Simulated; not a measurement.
The parent structure is PtSe2 in the CdI2 type structure (space group P-3m1, No. 164; a = 3.739 Å, c = 4.635 Å; layered; relaxed with 0.1 eV smearing). Axes: x lies along a and z along c of the hexagonal cell.

Level of theory: PBEsol-D3(BJ) (PAW; 420 eV plane waves; no spin-orbit coupling).

One thing is altered: uniaxial strain ε_xx = +1.50 %, all other strain components held at zero, atoms relaxed at fixed cell.

Q: Predict the stress tensor and what it implies for the stiffness.

A: Stress of the strained cell less that of the base (GPa, compression positive):
```
   -3.2     0.0     0.0
    0.0    -1.0     0.4
    0.0     0.4    -0.8
```

Then −Δσ_ii/ε with ε = 0.0150 gives secant stiffness values (nonlinear terms included at this strain): C11 ≈ 211 GPa, C12 ≈ 68 GPa and C13 ≈ 54 GPa.

Stability against distortions was not tested. All final runs are without spin polarisation.
